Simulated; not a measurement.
The reference is IrO2 in the rutile structure (space group P4_2/mnm, No. 136).

```
CELL_PARAMETERS angstrom
      4.48763     0.00000     0.00000
      0.00000     4.48763     0.00000
      0.00000     0.00000     3.16169
ATOMIC_POSITIONS crystal
  Ir 0.00000 0.00000 0.00000
  Ir 0.50000 0.50000 0.50000
  O  0.30859 0.30859 0.00000
  O  0.80859 0.19141 0.50000
  O  0.19141 0.80859 0.50000
  O  0.69141 0.69141 0.00000
```

Cartesian axes are those of the cell as printed.

Calculations: r2SCAN (plane waves to 500 eV, PAW, no spin-orbit coupling), earlier PAW set.

For the base:

```
Quantity            Value
---------------  --------
Pressure          0.0 GPa
Volume per atom  10.61 Å³
```

It is then changed as follows: tensile biaxial strain of 0.27 % in the plane normal to [001], as in epitaxy on a mismatched substrate; the out-of-plane cell vector and the atoms relax.

**Question.** Predict the new pressure and volume per atom.

**Answer.** The pressure (mean of the normal stresses, compression positive) goes from zero to -0.9 GPa; the volume per atom increases by 0.04 Å³ to 10.65 Å³.

Without a gap, meshes like the base's 11×11×15 leave anisotropic stresses uncertain by several tenths of a GPa, and small strain energies with them. No phonon test of stability was made. No Hubbard U is applied, and correlation can decide whether such a compound is a metal. All final runs are without spin polarisation.

The program is a code for electronic structure.
